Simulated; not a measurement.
Start of a relaxation of Cd(Te,S) alloy cell Cd8STe7 (zinc blende start), prepared with a machine-learned potential:

```xyz
16
Lattice="0.0000 6.5474 6.5474 6.5474 0.0000 6.5474 6.5474 6.5474 0.0000" Properties=species:S:1:pos:R:3 pbc="T T T"
Cd     0.1249     0.1249     0.1249
Cd     3.1487     3.1487     0.1249
Cd     3.1487     0.1249     3.1487
Cd     6.5378     3.2832     3.2832
Cd     0.1249     3.1487     3.1487
Cd     3.2832     6.5378     3.2832
Cd     3.2832     3.2832     6.5378
Cd     6.5378     6.5378     6.5378
S      1.6368     1.6368     1.6368
Te     4.9105     4.9105     1.5813
Te     4.9105     1.5813     4.9105
Te     8.2397     4.9105     4.9105
Te     1.5813     4.9105     4.9105
Te     4.9105     8.2397     4.9105
Te     4.9105     4.9105     8.2397
Te     8.1842     8.1842     8.1842
```

Computed with PBE (plane waves to 420 eV, PAW). Spin–orbit coupling is left out. Its k-point mesh 4×4×4, Fermi–Dirac width 0.01 eV.

Held fixed: nothing of the cell; free forces relaxed under 0.03 eV/Å.

### Question
What does it relax into, and how much energy is released?

### Answer
The energy falls by 0.037 eV, and the end has space group F-43m, which the start had and the run cannot lower.

```xyz
16
Lattice="0.0000 6.5337 6.5337 6.5337 0.0000 6.5337 6.5337 6.5337 0.0000" Properties=species:S:1:pos:R:3 pbc="T T T"
Cd     0.1051     0.1051     0.1051
Cd     3.1618     3.1618     0.1051
Cd     3.1618     0.1051     3.1618
Cd     6.5251     3.2754     3.2754
Cd     0.1051     3.1618     3.1618
Cd     3.2754     6.5251     3.2754
Cd     3.2754     3.2754     6.5251
Cd     6.5251     6.5251     6.5251
S      1.6334     1.6334     1.6334
Te     4.9002     4.9002     1.6115
Te     4.9002     1.6115     4.9002
Te     8.1890     4.9002     4.9002
Te     1.6115     4.9002     4.9002
Te     4.9002     8.1890     4.9002
Te     4.9002     4.9002     8.1890
Te     8.1671     8.1671     8.1671
```
